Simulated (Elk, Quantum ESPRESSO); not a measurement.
# One structure in several programs: NdBi2ClO4 (P4/mmm, 8 atoms in the cell)

Self-consistent single point.

```
CELL_PARAMETERS angstrom
      3.96028     0.00000     0.00000
      0.00000     3.96028     0.00000
      0.00000     0.00000     9.16852
ATOMIC_POSITIONS crystal
  Nd 0.00000 0.00000 0.00000
  Bi 0.50000 0.50000 0.71940
  Bi 0.50000 0.50000 0.28060
  Cl 0.00000 0.00000 0.50000
  O  0.00000 0.50000 0.83930
  O  0.00000 0.50000 0.16070
  O  0.50000 0.00000 0.83930
  O  0.50000 0.00000 0.16070
```
Moments meant for the start (each program seeds them in its own way; μB, in the order of the atoms Nd Bi Bi Cl O O O O): 3.0 0.0 0.0 0.0 0.0 0.0 0.0 0.0.

All programs got the same cell, k-point mesh and kind of occupations, and the same starting moments (in Quantum ESPRESSO's words: occupations = smearing; smearing = fermi-dirac; degauss = 0.0036749 Ry; nspin = 2; K_POINTS = automatic 3 3 2 0 0 0); potentials, basis and cutoffs are each program's usual ones.

```csv
code,model,size of the net moment (μB/atom),cutoff
Quantum ESPRESSO,"PBEsol, SSSP 1.1.2 precision (PBE) pseudopotentials",0.36,65 Ry
Elk,"PBEsol, all-electron FP-LAPW, Elk's shipped species files, default APW+lo basis",0.36,rgkmax 7
```

The spread over the programs that give each value: size of the net moment within 0.00 μB/atom.

The starting cell comes from a database of computed structures (which also holds hypothetical and non-ambient phases and stackings), without a prior relaxation at this level. On Quantum ESPRESSO's run: Spin-orbit coupling is off. With one magnetic atom in the cell only a parallel order is possible. With U or open f shells several self-consistent states can exist. The f electrons are in the valence without U or exact exchange, which can misplace them near the Fermi level. Spin-orbit terms, which matter for f shells, are left out. With a pressure of about -5 GPa the cell is away from its equilibrium volume at this level. Without a gap this mesh is coarse (it stands for a supercell whose shortest vector is 12 Å).

The two programs agree on the net moment to the digits shown. What could make programs differ in other values, and what cannot be compared?

Differences can come from the potentials, where these differ, and from what each basis and cutoff leave unconverged. The zero of total energies and Fermi levels follows the potentials and each program's conventions, so they are not compared here. Elk treats all electrons, but the usual bases taken here (sphere radii, linearisation, local orbitals, empty states) were not tested for convergence, so the values are no reference for the others. Site moments depend on each program's spheres or projections; the total moment of the cell does not.

Left out of this page: unnamed code (with a known weakness of the program); CP2K (failed or unconverged); FLEUR (stopped by limits of time or memory).
